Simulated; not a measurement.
**A computed series for CaSe: response to strain**

Base system: CaSe in the rock salt structure (space group Fm-3m, No. 225).

```
CELL_PARAMETERS angstrom
      0.00000     2.93425     2.93425
      2.93425     0.00000     2.93425
      2.93425     2.93425     0.00000
ATOMIC_POSITIONS crystal
  Ca 0.00000 0.00000 0.00000
  Se 0.50000 0.50000 0.50000
```

Cartesian axes are those of the cell as printed.

Strains are applied to the cell and any free atomic positions relax.

All numbers come from PBEsol (PAW; 420 eV plane waves; spin-orbit coupling left out).

Notes on the quantities. energy relative to the base: free energy F.

```json
[
 {"case": "base", "band gap": "1.88 eV", "smallest direct gap": "2.85 eV", "volume per atom": "25.26 Å³", "energy relative to the base": "0 meV/atom"},
 {"case": "tensor shear ε_xy = +0.57 %", "band gap": "1.85 eV", "smallest direct gap": "2.80 eV", "volume per atom": "25.26 Å³", "energy relative to the base": "+0.3 meV/atom"},
 {"case": "tensor shear ε_xy = +1.14 %", "band gap": "1.81 eV", "smallest direct gap": "2.75 eV", "volume per atom": "25.26 Å³", "energy relative to the base": "+1.1 meV/atom"},
 {"case": "tensor shear ε_xy = +0.29 %", "band gap": "1.86 eV", "smallest direct gap": "2.82 eV", "volume per atom": "25.26 Å³", "energy relative to the base": "+0.1 meV/atom"},
 {"case": "tensor shear ε_xy = +1.71 %", "band gap": "1.77 eV", "smallest direct gap": "2.70 eV", "volume per atom": "25.26 Å³", "energy relative to the base": "+2.5 meV/atom"},
 {"case": "tensor shear ε_xy = +1.43 %", "band gap": "1.79 eV", "smallest direct gap": "2.72 eV", "volume per atom": "25.26 Å³", "energy relative to the base": "+1.8 meV/atom"},
 {"case": "tensor shear ε_xy = +2.00 %", "band gap": "1.75 eV", "smallest direct gap": "2.67 eV", "volume per atom": "25.25 Å³", "energy relative to the base": "+3.5 meV/atom"},
 {"case": "tensor shear ε_xy = +0.86 %", "band gap": "1.83 eV", "smallest direct gap": "2.77 eV", "volume per atom": "25.26 Å³", "energy relative to the base": "+0.6 meV/atom"}
]
```

Stability against distortions was not tested.
